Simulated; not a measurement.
The reference is ZrN in the rock salt structure (space group Fm-3m, No. 225; a = 4.586 Å; relaxed with 0.1 eV smearing). Axes: x, y, z lie along the cube axes.

Method: DFT with r2SCAN, PAW potentials and a 500 eV plane-wave cutoff, no spin-orbit coupling.

Modification: biaxial strain +3.75 %, plane normal [110], relaxed out of plane (Cartesian); in-plane vectors clamped, the third vector and the atoms free.

**Question.** Predict the new out-of-plane strain.

**Answer.** The out-of-plane strain comes out as -2.35 %.

A biaxial case was relaxed in a doubled cell and then solved in the primitive one. Stability against distortions was not tested. All final runs are without spin polarisation. An odd electron count without spin: ZrN.
